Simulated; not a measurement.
**A computed series for Cd: pressure series**

Start from Cd in the hcp (Mg type) structure (space group P6_3/mmc, No. 194; a metal whose close-packed planes are stacked along the Cartesian z axis).

```yaml
crystal:
  lattice:
    - [2.96206, 0.00000, 0.00000]
    - [-1.48103, 2.56522, 0.00000]
    - [0.00000, 0.00000, 5.80108]
  atoms:
    - { symbol: Cd, position: [0.33333, 0.66667, 0.75000] }
    - { symbol: Cd, position: [0.66667, 0.33333, 0.25000] }
```

Cell and atoms are relaxed at each pressure.

Method: r2SCAN (PAW, no spin-orbit coupling), earlier PAW set.

Notes on the quantities. enthalpy: H = E + PV relative to the base's energy.

```csv
variant,lattice parameter a,c/a ratio,enthalpy
base,2.962 Å,1.958,–
pressure −2 GPa,2.985 Å,2.015,-0.28 eV/atom
pressure −1 GPa,2.973 Å,1.982,-0.14 eV/atom
pressure 0.3 GPa,2.959 Å,1.953,+0.04 eV/atom
pressure 0.7 GPa,2.955 Å,1.946,+0.10 eV/atom
pressure 1.5 GPa,2.947 Å,1.931,+0.20 eV/atom
pressure 3 GPa,2.936 Å,1.903,+0.40 eV/atom
pressure 5 GPa,2.938 Å,1.833,+0.66 eV/atom
pressure 7.5 GPa,2.920 Å,1.813,+0.97 eV/atom
pressure 10 GPa,2.903 Å,1.799,+1.27 eV/atom
```

Load acts through the strain it causes; cell and atoms are relaxed under it. Whether these cells are dynamically stable was not tested. No other phases were tried under pressure. No dispersion term is included. All rows use one 18×18×8 k-mesh. The c/a ratio of hcp Cd is soft and sensitive to the mesh, so the sharp drop in c/a between 3 and 5 GPa, where a rises slightly, may be partly or wholly a mesh effect; no denser mesh was tried.
